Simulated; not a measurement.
Cubic perovskite CsPbF3, treated with HSE06 (plane waves, PAW).

The run printed, among other lines:

```
WARN output.stress: scf.exx.energy_threshold = 1e-6 eV is looser than the 5e-8 eV advised for a stress under a hybrid functional (1e-8 eV for each atom of the …
Crystal: 5 atoms, lattice volume = 112.369 Å³
Basis set: ecut = 460 eV, 2517 PW (Γ), exchange–correlation on 72×72×72 points (8 copies of the dense FFT grid, shifted against one another)
Bands: 27, of which v1, the nominal top of the filled ones, is band 22 counted from 1 (21 counted from 0)
Symmetry: 48 space group operations
Space group: Pm-3m (ITA 221), of the structure as read, at distance tolerance 4.8e-5 Å
k-points: 20 of 216
SCF iter   1: F=—  HF=-20006.480984 eV  |F-HF|=—  |Δ(HF+E_count)|=         —  Δρ=1.01e-3  dr2=4.33e-4
SCF iter   2: F=-20006.481359 eV  HF=-20006.481367 eV  |F-HF|=7.41e-6  |Δ(HF+E_count)|=   3.82e-4  Δρ=5.16e-4  dr2=1.54e-4
Crystal: 5 atoms, lattice volume = 112.369 Å³
Initial density: handed on by an earlier stage of this run
  ...
Crystal: 5 atoms, lattice volume = 112.369 Å³
SCF iter   6: F=—  HF=-20014.223918 eV  |F-HF|=—  |Δ(HF+E_count)|=   9.03e-9  Δρ=1.69e-6  dr2=2.20e-9
SCF iter   7: F=-20014.223918 eV  HF=-20014.223918 eV  |F-HF|=1.46e-11  |Δ(HF+E_count)|=  6.66e-10  Δρ=1.42e-7  dr2=7.99e-11
SCF 3 converged in 7 iterations: F = -20014.223918 eV  dr2 = 7.99e-11
Free energy (F): -20014.223918 eV
Internal energy: -20014.223918 eV  (E = F + TS)
E sigma→0 (E₀):  -20014.223918 eV
Fermi energy:    6.772159 eV
--- Stress (GPa, compression-positive) ---
        1.137178       0.000000      -0.000000
        0.000000       1.137178       0.000000
       -0.000000       0.000000       1.137178
  P = ⅓ Tr σ = 1.1372 GPa (11.372 kbar)
```

**Question.** Write an input file that produces this run.

**Answer.** This is not unique; one that fits is 
Input:
```yaml
crystal:
  lattice:
    - [4.82557252, 0.0, 0.0]
    - [0.0, 4.82557252, 0.0]
    - [0.0, 0.0, 4.82557252]
  atoms:
    - { symbol: Cs, position: [0.0, 0.0, 0.0] }
    - { symbol: Pb, position: [0.5, 0.5, 0.5] }
    - { symbol: F, position: [0.5, 0.0, 0.5] }
    - { symbol: F, position: [0.0, 0.5, 0.5] }
    - { symbol: F, position: [0.5, 0.5, 0.0] }
basis:
  ecutwfc: 460
  ecutrho_ratio: 4
  xc_grid: 2
kpoints:
  mp_grid: { grid: [6, 6, 6] }
hamiltonian:
  xc: hse06
  dispersion: none
  pseudopotentials: { kind: paw }
scf:
  occupations: { method: fermi_dirac, width: 0.01 }
  convergence: { dr2_threshold: 0.0000000005 }
output:
  forces: true
  stress: true
  eigenvalues: true
```

The cell is one volume of an energy–volume scan, off the minimum.

The PAW data were made under PBE.

Note: this is a single point with the atoms held at their cubic sites, so the structure can be a saddle point above a distorted one.

Computing time: around 5 core-minutes (rough).

The program is a quantum-chemistry and plane-wave code.
